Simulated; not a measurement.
Consider InAs in the zinc blende structure (space group F-43m, No. 216).

```xyz
2
Lattice="0.0000 3.0548 3.0548 3.0548 0.0000 3.0548 3.0548 3.0548 0.0000" Properties=species:S:1:pos:R:3 pbc="T T T"
In     0.0000     0.0000     0.0000
As     1.5274     1.5274     1.5274
```

Cartesian axes are those of the cell as printed.

Calculations: r2SCAN, PAW, 500 eV (no SOC).

Strains are applied to the cell and any free atomic positions relax.

One change was made to it. Results:

The energy increases by 5.4 meV/atom; the valley order (the lowest conduction-band minima on the path, energy above the VBM, named in the base's zone) goes from Γ 0.08 eV; L along ⟨111⟩ 1.25 eV to Γ 0.03 eV; L along [1-1-1] 0.97 eV; L along [111] 1.31 eV; the shortest interatomic distance decreases by 1.2 pm to 263.4 pm.

Q: Which of these changes matches the shifts?
A) tensor shear ε_xy = +1.14 %
B) tensor shear ε_xy = +1.71 %
C) tensor shear ε_xy = +0.57 %
D) tensor shear ε_xy = +2.00 %
E) tensor shear ε_xy = +0.86 %

A: D, tensor shear ε_xy = +2.00 %. For comparison, the valley order in the other runs: tensor shear ε_xy = +0.86 % gives Γ 0.03 eV; L along [1-11] 1.12 eV; L along [11-1] 1.26 eV; tensor shear ε_xy = +0.57 % gives Γ 0.05 eV; L along [1-11] 1.16 eV; L along [11-1] 1.26 eV; tensor shear ε_xy = +1.71 % gives Γ 0.01 eV; L along [1-1-1] 1.00 eV; L along [111] 1.29 eV; tensor shear ε_xy = +1.14 % gives Γ 0.02 eV; L along [1-1-1] 1.07 eV; L along [111] 1.27 eV.

The Γ value doesn't fall steadily with strain: the gap closes between +1.14 % and +1.71 %, and beyond that the band edges at Γ are inverted and move apart again. This crossing comes from the far too small gap that r2SCAN gives unstrained InAs, and isn't expected of the real material at these strains. Whether these cells are dynamically stable was not tested. The final runs are not spin-polarised.
